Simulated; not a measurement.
An input (DFT with PBEsol, PAW potentials and a 420 eV plane-wave cutoff, spin-orbit coupling left out):

Input:
```yaml
crystal:
  lattice:
    - [4.2927408665, 0, 0]
    - [0, 4.9415712556, 0]
    - [0, 0, 8.5636310622]
  atoms:
    - { symbol: Te, position: [0.8624625151, 0.0281996248, 0.1015867129] }
    - { symbol: Te, position: [0.6375374849, 0.9718003752, 0.6015867129] }
    - { symbol: Te, position: [0.3624625151, 0.4718003752, 0.8984132871] }
    - { symbol: Te, position: [0.1375374849, 0.5281996248, 0.3984132871] }
    - { symbol: O, position: [0.2782883807, 0.1404864844, 0.0400639638] }
    - { symbol: O, position: [0.2217116193, 0.8595135156, 0.5400639638] }
    - { symbol: O, position: [0.7782883807, 0.3595135156, 0.9599360362] }
    - { symbol: O, position: [0.7217116193, 0.6404864844, 0.4599360362] }
    - { symbol: O, position: [0.6807893369, 0.7710655662, 0.7854619216] }
    - { symbol: O, position: [0.8192106631, 0.2289344338, 0.2854619216] }
    - { symbol: O, position: [0.1807893369, 0.7289344338, 0.2145380784] }
    - { symbol: O, position: [0.3192106631, 0.2710655662, 0.7145380784] }
basis: { ecutwfc: 420, ecutrho_ratio: 4, xc_grid: 2, fft_grid_basis: typed }
kpoints: { mp_grid: { grid: [6, 6, 3] } }
hamiltonian:
  xc: pbesol
  dispersion: none
  pseudopotentials: { kind: paw }
scf: { occupations: { method: fermi_dirac, width: 0.05 } }
relax: { f_tol: 0.01, max_steps: 60, cell: { stress_tol: 0.02, p_target: 0.3 } }
output: { forces: true, stress: true }
checkpoint: { write: state.ck, write_every: 1000 }
```

Question: Which symmetry and how many k-points will the program report, and about how many plane waves at Γ?

Answer: Space group P212121 (ITA 19) with 4 operations, k-points 32 of 108, and 3507 plane waves at Γ.

Load acts through the strain it causes; cell and atoms are relaxed under it. Stability against distortions was not tested. The input starts from the cell of TeO$_{2}$ (space group P2_12_12_1, No. 19) relaxed at zero pressure, and relaxes it at 0.3 GPa.
